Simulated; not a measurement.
Antifluorite Na2O, treated with revPBE (PAW).

Run with plane-wave cutoff 520 eV, 10×10×10 k mesh, Fermi–Dirac smearing 0.01 eV, scalar-relativistic PAW data made under PBE.

The direct gap at Γ against volume; x = 100 ln(V/15.254 Å³). One gap is withheld.

```
V (Å³/atom)      x  gap (eV)
-----------  -----  --------
14.339       -6.19         ?
14.644       -4.08     2.000
14.949       -2.02     1.923
15.254        0.00     1.849
15.559        1.98     1.778
15.864        3.92     1.711
16.169        5.83     1.646
```

Task: Fit a straight line to the rows shown, give the volume deformation potential and predict the withheld gap.

Result: Means of the 6 rows: x̄ = 0.938, ȳ = 1.8178 eV. Σ(x − x̄)(y − ȳ) = -2.4551 and Σ(x − x̄)² = 68.720, so the slope is -0.0357 eV per unit of x, and dE_g/d ln V = -3.6 eV. At x = -6.19: 1.8178 + (-0.0357) × (-6.19 − (0.938)) = 2.072 eV. The run gives 2.081 eV, 0.009 eV above the line, as the curve bends the same way over all rows.

The program is an electronic-structure code.
